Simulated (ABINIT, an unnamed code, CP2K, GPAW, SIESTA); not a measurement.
## Code comparison for CaPdF6 (R-3, 8 atoms in the cell)

Band-structure calculation.

```xyz
8
Lattice="2.5705 1.4841 4.8918 -2.5705 1.4841 4.8918 0.0000 -2.9682 4.8918" Properties=species:S:1:pos:R:3 pbc="T T T"
Ca     0.0000     0.0000     7.3377
Pd     0.0000     0.0000     0.0000
F      0.8243    -1.6550     6.0171
F     -0.8243     1.6550     8.6583
F      1.0211     1.5414     6.0171
F     -1.0211    -1.5414     8.6583
F     -1.8455     0.1136     6.0171
F      1.8455    -0.1136     8.6583
```

Shared settings, as the unnamed code writes them: kpoints.mp_grid.grid = 4 4 4; scf.occupations.method = fermi_dirac; scf.occupations.width = 0.05 eV. Potentials and cutoffs stand in the table.

```csv
code,model,gap along the path (eV),smallest direct gap (eV),cutoff
unnamed code,"PBEsol, PAW files made with PBE",2.20,2.28,default
GPAW,"PBEsol, GPAW PAW datasets PBEsol (made by gpaw-setup)",2.14,2.16,900 eV
CP2K,"PBEsol, GPW, DZVP-MOLOPT-SR-GTH basis, GTH-PBE potentials (GTH_POTENTIALS)",2.09,2.11,grid 550 Ry
ABINIT,"PBEsol, PAW (JTH v2.0 PBE PAW, files made for PBE)",2.18,2.25,24 Ha
SIESTA,"GGA PBEsol, numerical atomic orbitals DZP, PseudoDojo PBEsol standard norm-conserving potentials (rewritten from UPF to PSML)",2.06,2.06,grid 400 Ry
```

The spread over the programs that give each value: gap along the path within 0.14 eV; smallest direct gap within 0.22 eV. These spreads aren't differences between the codes alone, since the band paths were sampled differently (npoints = 8 in the unnamed code, 40 in GPAW) and a coarse or short path can miss the band edges. The unnamed code's run also reports a smaller gap of 2.13 eV than the one along its path (Γ–L–B1), which all but matches GPAW's 2.14 eV.

CP2K and SIESTA use small atom-centred bases, whose incompleteness enters pressures, forces and empty levels differently from a plane-wave cutoff.

The starting cell comes from a database of computed structures (which also holds hypothetical and non-ambient phases and stackings), without a prior relaxation at this level.

Left out of this page: Quantum ESPRESSO and FLEUR (not drawn, or without a comparable value).

Keys are those of the unnamed code.
